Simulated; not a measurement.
**Li2Se: biaxial strain +1.25 %, plane normal [111], relaxed out of plane**

The parent structure is Li₂Se in the anti-fluorite structure (space group Fm-3m, No. 225; a = 5.9448 Å). Axes: x, y, z lie along the cube axes.

Modification: biaxial strain +1.25 %, plane normal [111], relaxed out of plane (Cartesian); in-plane vectors clamped, the third vector and the atoms free.

Computed with plane-wave PAW DFT at the PBEsol level (unnamed code 420 eV), scalar-relativistic without spin-orbit coupling. Γ-centred 10×10×10 mesh, Fermi–Dirac width 0.05 eV.

```csv
quantity,base,changed,shift
volume per atom,17.51 Å³,17.85 Å³,+0.34 Å³
shortest interatomic distance,4.865 bohr,4.855 bohr,-0.010 bohr
energy relative to the base (free energy F),0 meV/atom,+1.3 meV/atom,+1.3 meV/atom
"pressure (mean of the normal stresses, compression positive)",0.0 kbar,-6.4 kbar,-6.49 kbar
band gap,2.82 eV,2.78 eV,-0.031 eV
gap character,–,"indirect, Γ → F",–
electron mass,"0.61 mₑ along k, 0.31 mₑ across (at X)","0.62 mₑ along k, 0.31 mₑ across (at X)",–
hole mass,–,"0.24 mₑ out of plane, 1.8 mₑ in plane (at Γ)",–
"valence-band top at Γ (three highest levels, from the VBM)","0.00, 0.00, 0.00 eV","0.00, -0.07, -0.07 eV",–
"valley order (the lowest conduction-band minima on the path, energy above the VBM, named in the base's zone)",X along ⟨100⟩ 2.82 eV; Γ 3.36 eV,X along [001] 2.78 eV; Γ 3.23 eV,–
out-of-plane strain,–,-0.54 %,–
ratio −ε⊥/ε∥,–,0.44,–
mean in-plane stress (compression positive),–,-1.0 GPa,–
```

Effective masses come from finite differences of ±0.01 Å⁻¹. Along k means along the line from Γ to the band edge. No phonon test of stability was made. Labels are those of the standard path for the cell's own space group.
